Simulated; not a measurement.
CsCl-type RbAu, treated with r²SCAN (PAW).

Settings: plane-wave cutoff 560 eV, 8×8×8 k mesh, Fermi–Dirac smearing 0.01 eV, scalar-relativistic PAW data made under PBE.

Cell (measured lattice):

```cif
data_AuRb
_chemical_formula_sum 'Au1 Rb1'
_space_group_name_H-M_alt 'P 1'
_space_group_IT_number 1
_cell_length_a 4.09800
_cell_length_b 4.09800
_cell_length_c 4.09800
_cell_angle_alpha 90.000
_cell_angle_beta 90.000
_cell_angle_gamma 90.000
loop_
_space_group_symop_operation_xyz
  'x, y, z'
loop_
_atom_site_label
_atom_site_type_symbol
_atom_site_fract_x
_atom_site_fract_y
_atom_site_fract_z
_atom_site_occupancy
Au1 Au 0.00000 0.00000 0.00000 1
Rb1 Rb 0.50000 0.50000 0.50000 1
```

**Question.** Estimate the band gap, smallest direct gap on the k points sampled and Γ–Γ gap that the calculation returns.

**Answer.** 
- band gap = 0.53 eV
- smallest direct gap on the k points sampled = 1.92 eV
- Γ–Γ gap = 7.71 eV

Note: cell and atoms aren't relaxed at this level.

Spin–orbit coupling is not included; with these elements it can move the gap by several tenths of an eV or more.

The computed numbers hold no vibrational or temperature effects.

Cost on a shared machine: roughly 13 core-seconds.
